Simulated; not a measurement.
# Effective masses and thermopower of ZnSe (P4/nmm)

Data:

```xyz
4
Lattice="4.0084 0.0000 0.0000 0.0000 4.0084 0.0000 0.0000 0.0000 4.9724" Properties=species:S:1:pos:R:3 pbc="T T T"
Zn     0.0000     0.0000     0.0000
Zn     2.0042     2.0042     0.0000
Se     0.0000     2.0042     1.4681
Se     2.0042     0.0000     3.5043
```

Level of theory: PBEsol+D3BJ with spin-orbit coupling, rigid bands (plane waves, PAW). Condition of this run: spin-orbit coupling switched on. How the cell was made: cell and atoms relaxed with PBEsol+d3bj.

```yaml
band_gap: 1.21 eV
electron conductivity mass (300 K, dilute): 0.24 (x), 0.24 (y), 1.60 (z) mₑ
hole conductivity mass (300 K, dilute): 0.33 (x), 0.33 (y), 0.68 (z) mₑ
effective density of states N_c (300 K): 7.7e18 cm⁻³
effective density of states N_v (300 K): 5.3e18 cm⁻³
density_of_states_mass_electrons: 0.46 mₑ
density_of_states_mass_holes: 0.36 mₑ
Seebeck coefficient, n-type 1e19 cm⁻³, 300 K: -201 μV/K
best n-type power factor at 300 K for τ = 10 fs (best axis; densities from 1e16 to 1e21 cm⁻³ tried, whether or not they can be reached): 5.3 μW/(cm·K²) at 1e20 cm⁻³
Seebeck coefficient, p-type 1e19 cm⁻³, 300 K: 181 μV/K
```

Rigid bands; masses and Seebeck coefficients take one relaxation time τ for all states and one kind of carrier; polarons and phonon drag are left out. Geometry: cell and atoms relaxed with PBEsol+D3(BJ).

ZnSe (P4/nmm) is not the form stable at room temperature and pressure; it is a metastable, high-pressure, high- or low-temperature or hypothetical form. PBEsol with a dispersion correction tends to overbind, so the cell may be somewhat too small, which can shift the gap and the masses.
